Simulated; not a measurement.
N vacancy (V_N) in epsilon TaN (start: the N site; 72-site cell, 4×4×4 Γ-centred sampling), N-rich (Δμ(N) = -0.67 eV, bounded by Ta3N5 (Cmcm); only phases computed here count, gases as isolated molecules at 0 K). The numbers are results of PBE, PAW (plane waves to 420 eV), not measurements. In charge state 0 (not spin-polarised) the formation energy is 2.55 eV. The crystal has 4.34 × 10^22 N sites per cm³. Reference phases: N2 molecule in a box. The relaxation kept the symmetry of the site. The perfect host wasn't quite at rest in this cell, so the formation energy may be somewhat too low.

Problem. Estimate the equilibrium concentration at 1300 K in the dilute limit, leaving out vibrational entropy and degeneracy.

Solution. kT = 0.1120 eV; c = N exp(−E_f / kT) = 4.34 × 10^22 × exp(−22.8) ≈ 6 × 10^12 cm^-3. An error of 0.2 eV in E_f moves this by a factor of 6.
